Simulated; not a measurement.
Base system: Pb in the fcc (Cu type) structure (space group Fm-3m, No. 225; a = 5.0400 Å; relaxed with 0.1 eV smearing). Axes: x, y, z lie along the cube axes.

Calculations: PBE/PAW, no spin-orbit coupling.

Strains are applied to the cell and any free atomic positions relax; under biaxial strain the out-of-plane vector relaxes too.

One change was made to it. Results:

| quantity | base | after |
|---|---|---|
| shortest interatomic distance | 3.564 Å | 3.559 Å |
| energy relative to the base (free energy F) | 0 meV/atom | +0.1 meV/atom |

Problem. Which of these changes matches the shifts?
A) biaxial strain −1.00 %, plane normal [001], relaxed out of plane
B) biaxial strain +2.00 %, plane normal [001], relaxed out of plane
C) biaxial strain +0.50 %, plane normal [001], relaxed out of plane

Solution. C, biaxial strain +0.50 %, plane normal [001], relaxed out of plane. For comparison, the shortest interatomic distance in the other runs: biaxial strain −1.00 %, plane normal [001], relaxed out of plane gives 3.528 Å; biaxial strain +2.00 %, plane normal [001], relaxed out of plane gives 3.548 Å.

No phonon test of stability was made.
